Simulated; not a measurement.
Input and output of a self-consistent single point for NiSi2 (P1, 3 atoms in the cell) (unnamed code).

Method of the run: PBE, PAW files (plane waves; the unnamed code).

```
NiSi2
1.0
    0.00000     2.70500     2.70500
    2.70500     0.00000     2.70500
    2.70500     2.70500     0.00000
Si Ni
2 1
Direct
  0.25159   0.27129   0.23782
  0.74035   0.74185   0.75848
  0.00806   0.98686   0.00369
```

Reference input (self-consistent single point, DFT, PBE, plane waves, PAW files): kpoints.mp_grid.grid = 8 8 8; hamiltonian.xc = pbe; hamiltonian.pseudopotentials = {kind: paw} (an earlier, softer set of the program's PAW files); scf.occupations.method = gaussian; scf.occupations.width = 0.0147 Ry. This run's input differs from it in these lines:

Unnamed-code input:
```diff
@@ -10,3 +10,3 @@
 kpoints:
-  mp_grid: { grid: [8, 8, 8] }
+  mp_grid: { grid: [9, 9, 9] }
 hamiltonian:
```

Output (repeated stretches shortened):

```
SCF iter   1: F=—  HF=-7113.244828 eV  |F-HF|=—  |Δ(HF+E_count)|=         —  Δρ=9.49e-2  dr2=4.35e0  ethr=3.10e-3  ⟨swp⟩=5.3  Hψ=31639  notcnv=0
all-band conjugate gradients solve this SCF's bands
preconditioner: auto → Kerker (q_TF=auto, 2.544 Å⁻¹)
SCF iter   2: F=—  HF=-7112.675547 eV  |F-HF|=—  |Δ(HF+E_count)|=   5.69e-1  Δρ=3.85e-2  dr2=1.05e0  ethr=3.10e-3  ⟨swp⟩=2.8  Hψ=12576  notcnv=0  defer=12
   [... lines left out ...]
SCF iter   6: F=—  HF=-7112.350572 eV  |F-HF|=—  |Δ(HF+E_count)|=   3.66e-4  Δρ=2.54e-3  dr2=2.49e-3  ethr=3.96e-5  ⟨swp⟩=1.0  Hψ=6199  notcnv=0  defer=6
SCF iter   7: F=—  HF=-7112.350484 eV  |F-HF|=—  |Δ(HF+E_count)|=   8.84e-5  Δρ=3.90e-4  dr2=6.46e-5  ethr=9.56e-6  ⟨swp⟩=1.1  Hψ=6411  notcnv=0  defer=6
SCF iter   8: F=—  HF=-7112.350487 eV  |F-HF|=—  |Δ(HF+E_count)|=   3.21e-6  Δρ=3.40e-5  dr2=4.79e-7  ethr=2.48e-7  ⟨swp⟩=2.3  Hψ=8929  notcnv=0  defer=6
SCF iter   9: F=-7112.350488 eV  HF=-7112.350488 eV  |F-HF|=4.53e-9  |Δ(HF+E_count)|=   3.90e-7  Δρ=6.46e-6  dr2=1.19e-8  ethr=3.85e-10  ⟨swp⟩=6.8  Hψ=33095  notcnv=0
SCF 1 converged in 9 iterations: F = -7112.350488 eV  dr2 = 1.19e-8
Free energy (F): -7112.350488 eV
Internal energy: -7112.331151 eV  (E = F + TS)
E sigma→0 (E₀):  -7112.340819 eV
Entropy (-TS):   -0.019337 eV (-6.446 meV/atom)
Fermi energy:    13.158970 eV
--- Forces (eV/Å), atoms counted from 1 ---
  atom   1  Si    -0.40979404     0.45246905    -0.77757017
  atom   2  Si    -0.08970646     0.12221157     0.52668595
  atom   3  Ni     0.49949816    -0.57467957     0.25088325
--- Stress (GPa, compression-positive) ---
        3.788555      -3.702710       1.048094
       -3.702710       3.741076      -1.036088
        1.048094      -1.036089       4.334274
  P = ⅓ Tr σ = 3.9546 GPa (39.546 kbar)
  The stress holds the Pulay correction. Without it, at fixed plane waves, as pw.x and ABINIT print it: P = 3.9195 GPa
```

The run converged in 9 iterations. Against the reference run the free energy is nearly the same (within 1 meV/atom), the pressure goes from 3.73 to 3.95 GPa and the largest force goes from 0.963 to 0.989 eV/Å.

The starting cell has typed, rounded lattice constants, without a prior relaxation at this level. Its atoms were displaced at random from the sites of space group no. 225. Spin polarisation is off. With a pressure of about 4 GPa the cell is away from its equilibrium volume at this level. The unnamed code's pressure includes its estimate of the finite-basis (Pulay) stress.
